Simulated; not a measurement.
The reference is CsCr3Sb5 (space group P6/mmm, No. 191; a = 5.5065 Å, c = 9.7263 Å; run as a ferromagnet; a kagome metal that has been synthesised, and whose real low-temperature order is not ferromagnetic).

(Cell as relaxed with PBE.)

Levels (PAW): PBE (420 eV, no SOC); PBEsol (420 eV, no spin-orbit coupling).

Each level relaxes its own structure.

| quantity | PBE | PBEsol |
|---|---|---|
| volume per atom | 28.38 Å³ | ___ |
| lattice parameter a | 5.506 Å | ___ |
| lattice parameter c | 9.726 Å | ___ |
| band gap | zero | ___ |
| magnetic state | ferromagnetic | ___ |
| largest site moment | 1.60 μB | ___ |

Question: Predict the PBEsol column.

Answer: 
- volume per atom, PBEsol: 26.21 Å³
- lattice parameter a, PBEsol: 5.419 Å
- lattice parameter c, PBEsol: 9.277 Å
- band gap, PBEsol: zero
- magnetic state, PBEsol: ferromagnetic
- largest site moment, PBEsol: 1.46 μB

PBE's volume per atom lies 2.17 Å³ above PBEsol's (8.3 %); PBE's lattice parameter a lies 0.0879 Å above PBEsol's (1.6 %); PBE's lattice parameter c lies 0.449 Å above PBEsol's (4.8 %); PBE's largest site moment lies 0.14 μB above PBEsol's; the two agree on the band gap and magnetic state. Neither level is exact; PBEsol is the comparison here, not a measurement.

The magnetic state is the one reached from the starting moments; the real material's order can differ, and small cells can't hold many antiferromagnetic ones. Whether these cells are dynamically stable was not tested.
